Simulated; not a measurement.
```yaml
crystal:
  lattice:
    - [15.00000, 0.00000, 0.00000]
    - [0.00000, 15.00000, 0.00000]
    - [0.00000, 0.00000, 2.42465]
  atoms:
    - { symbol: Ni, position: [0.36399, 0.36399, 0.00000] }
    - { symbol: Ni, position: [0.35969, 0.50000, 0.50000] }
    - { symbol: Ni, position: [0.36399, 0.63601, 0.00000] }
    - { symbol: Ni, position: [0.50000, 0.35969, 0.50000] }
    - { symbol: Ni, position: [0.50000, 0.50000, 0.00000] }
    - { symbol: Ni, position: [0.50000, 0.64031, 0.50000] }
    - { symbol: Ni, position: [0.63601, 0.36399, 0.00000] }
    - { symbol: Ni, position: [0.64031, 0.50000, 0.50000] }
    - { symbol: Ni, position: [0.63601, 0.63601, 0.00000] }
```

Calculation: PBE (plane waves to 420 eV, PAW). Mesh 1×1×18. Collinear spin, started with parallel moments, and moments remain. One-dimensional cell, images about 11 Å apart. A model structure. It keeps the symmetry and period of its start, so it need not be a minimum against all distortions. No Hubbard term is applied. Fermi–Dirac width 0.05 eV. Buckling under compression is shut out by symmetry and the short period.

Task: Say what this body is, and give its properties.

Result: Bare Ni wire along [100], 9 atoms a period. An idealised model, cut from the bulk lattice.
* **largest distance between nuclei across the axis**: 5.77 Å
* **energy over the bulk Ni**: +867 meV/atom
* **net spin moment**: 6.66 μB a period
* **PBE gap**: none (under 0.01 eV)
* **work function (PBE)**: 4.70 eV
* **axial stiffness dF/dε**: 130 nN
